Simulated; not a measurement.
The parent structure is BeS in the zinc blende structure (space group F-43m, No. 216).

```
CELL_PARAMETERS angstrom
      0.00000     2.43799     2.43799
      2.43799     0.00000     2.43799
      2.43799     2.43799     0.00000
ATOMIC_POSITIONS crystal
  S  0.75000 0.75000 0.75000
  Be 0.00000 0.00000 0.00000
```

Cartesian axes are those of the cell as printed.

All numbers come from PBE (PAW; 420 eV plane waves; scalar-relativistic without spin-orbit coupling).

Before the change:

Band gap: 3.15 eV
Shortest interatomic distance: 2.111 Å
Valence-band top at Γ: 0.00, 0.00, 0.00 eV

It is then changed as follows: a pure shear with ε_yz = ε_zy = 0.0217, atoms relaxed at fixed cell.

Question: Predict the new stress.

Answer: The stress (xx, yy, zz, yz, xz, xy; compression positive) comes out as (-0.01, 0.17, 0.17, -3.58, 0.00, 0.00) GPa.

Question: Predict the new energy relative to the base.

Answer: The energy rises by 7.0 meV/atom.

Question: Estimate the effect on the band gap.

Answer: The band gap drops by 0.223 eV (3.15 eV → 2.92 eV).

Question: Predict the new shortest interatomic distance.

Answer: The shortest interatomic distance decreases by 0.0178 Å to 2.094 Å.

Question: Estimate the effect on the valence-band top at Γ.

Answer: The valence-band top at Γ (three highest levels, from the VBM) goes from 0.00, 0.00, 0.00 eV to 0.00, -0.18, -0.31 eV.

The cells carry an imposed strain or load. No phonon test of stability was made.
